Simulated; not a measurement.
A 95-atom cell of Sr on the Hf site + O vacancy in monoclinic HfO2, charge 0, off equilibrium (a step of a relaxation). These are PBE, PAW (plane waves to 420 eV) values and carry that method's errors. 2×2×2 shifted k-points, no spin polarisation. The relaxation began from host sites, with small random moves.

```
95
Lattice="10.323 0.000 0.003 0.000 10.424 0.000 -1.800 0.000 10.552" Properties=species:S:1:pos:R:3 pbc="T T T"
Sr     1.197     0.194     1.135
Hf     0.840     2.396     3.716
Hf     3.459     2.772     1.544
Hf     3.017     4.990     4.180
O     -0.403     0.883     4.420
O      1.438     3.863     5.154
O      1.854     3.984     2.546
O      2.394     1.313     2.791
O      2.841     1.365     0.175
O      4.237     3.503     3.442
O      4.687     4.317     0.798
Hf     0.341     0.223     6.384
Hf    -0.141     2.361     9.063
Hf     2.573     2.836     6.821
Hf     2.126     4.997     9.457
O     -1.363     0.901     9.791
O     -0.870     1.719     7.109
O      0.503     3.843    10.392
O      0.982     3.950     7.796
O      1.479     1.264     8.043
O      1.924     1.349     5.403
O      3.328     3.506     8.709
O      3.776     4.327     6.079
Hf     1.229     5.430     1.103
Hf     0.777     7.598     3.740
Hf     3.484     8.045     1.541
Hf     3.018    10.199     4.119
O     -0.411     6.109     4.482
O      0.041     6.921     1.839
O      1.434     9.080     5.148
O      1.854     9.169     2.469
O      2.378     6.473     2.767
O      2.814     6.557     0.122
O      4.222     8.706     3.439
O      4.672     9.529     0.807
Hf     0.343     5.431     6.374
Hf    -0.119     7.590     9.021
Hf     2.571     8.034     6.814
Hf     2.126    10.208     9.450
O     -1.325     6.109     9.750
O     -0.860     6.929     7.113
O      0.514     9.077    10.484
O      0.995     9.159     7.799
O      1.477     6.471     8.036
O      1.914     6.548     5.403
O      3.329     8.704     8.720
O      3.786     9.526     6.079
Hf     6.395     0.217     1.096
Hf     5.945     2.385     3.748
Hf     8.619     2.787     1.504
Hf     8.196     4.988     4.179
O      4.735     0.892     4.479
O      5.198     1.705     1.844
O      6.602     3.871     5.165
O      7.043     3.951     2.516
O      7.513     1.217     2.735
O      8.024     1.371     0.157
O      9.449     3.496     3.454
O      9.852     4.354     0.850
Hf     5.490     0.223     6.373
Hf     5.044     2.390     9.019
Hf     7.731     2.830     6.825
Hf     7.292     4.994     9.451
O      3.837     0.897     9.759
O      4.298     1.709     7.109
O      5.692     3.873    10.432
O      6.145     3.950     7.788
O      6.634     1.273     8.046
O      7.091     1.345     5.400
O      8.494     3.498     8.709
O      8.935     4.323     6.074
Hf     6.396     5.427     1.105
Hf     5.942     7.587     3.738
Hf     8.644     8.042     1.548
Hf     8.194    10.196     4.184
O      4.737     6.105     4.474
O      5.196     6.932     1.845
O      6.599     9.079     5.148
O      7.051     9.163     2.510
O      7.536     6.484     2.759
O      7.975     6.553     0.123
O      9.403     8.716     3.382
O      9.889     9.507     0.776
Hf     5.494     5.443     6.375
Hf     5.042     7.596     9.023
Hf     7.744     8.036     6.816
Hf     7.293    10.143     9.474
O      3.848     6.103     9.762
O      4.300     6.918     7.114
O      5.702     9.080    10.440
O      6.152     9.154     7.801
O      6.628     6.484     8.043
O      7.083     6.555     5.394
O      8.493     8.703     8.718
O      8.945     9.527     6.072
```

Problem. Which atoms (counted from 1) feel the largest forces, and how much energy is released by the end of this relaxation?

Solution. 
| atom | Fx | Fy | Fz | size (eV/Å) |
|---|---|---|---|---|
| O83 | -5.73 | -3.21 | -0.93 | 6.63 |
| O31 | 2.22 | -3.43 | 3.91 | 5.65 |
| Hf2 | 1.69 | 0.91 | 3.67 | 4.14 |
| Hf50 | -2.76 | 2.71 | -0.01 | 3.87 |
| O16 | -1.13 | 1.94 | -2.76 | 3.55 |
| Sr1 | 1.17 | 2.63 | 1.18 | 3.11 |
Relaxation lowers the energy by 4.33 eV.
